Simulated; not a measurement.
This input is the reference run, BeTe in the zinc blende structure (space group F-43m, No. 216), computed with PBE (PAW; 420 eV plane waves; without spin-orbit coupling), earlier PAW set:

Input:
```yaml
crystal:
  lattice:
    - [0, 2.831877157, 2.831877157]
    - [2.831877157, 0, 2.831877157]
    - [2.831877157, 2.831877157, 0]
  atoms:
    - { symbol: Te, position: [0.75, 0.75, 0.75] }
    - { symbol: Be, position: [0, 0, 0] }
basis: { ecutwfc: 420, ecutrho_ratio: 4, xc_grid: 2, fft_grid_basis: typed }
kpoints: { mp_grid: { grid: [10, 10, 10] } }
hamiltonian:
  xc: pbe
  dispersion: none
  pseudopotentials: { paw: { folder: ./paw }, kind: paw }
scf: { occupations: { method: fermi_dirac, width: 0.05 }, convergence: { dr2_threshold: 0.0000000002 } }
output: { forces: true, stress: true }
checkpoint: { write: state.ck, write_every: 1000 }
```

Problem. Write the input for this change: the cell is stretched by 5.09 % along x with no lateral relaxation, atoms relaxed at fixed cell.

Solution. 
Input:
```yaml
crystal:
  lattice:
    - [0, 2.831877157, 2.831877157]
    - [2.9760197043, 0, 2.831877157]
    - [2.9760197043, 2.831877157, 0]
  atoms:
    - { symbol: Te, position: [0.75, 0.75, 0.75] }
    - { symbol: Be, position: [0, 0, 0] }
basis: { ecutwfc: 420, ecutrho_ratio: 4, xc_grid: 2, fft_grid_basis: typed }
kpoints: { mp_grid: { grid: [10, 10, 10] } }
hamiltonian:
  xc: pbe
  dispersion: none
  pseudopotentials: { paw: { folder: ./paw }, kind: paw }
scf: { occupations: { method: fermi_dirac, width: 0.05 }, convergence: { dr2_threshold: 0.0000000002 } }
relax: { f_tol: 0.005, max_steps: 50 }
output: { forces: true, stress: true }
checkpoint: { write: state.ck, write_every: 1000 }
```
This is the input that was run.

The cells carry an imposed strain or load. No phonon test of stability was made.
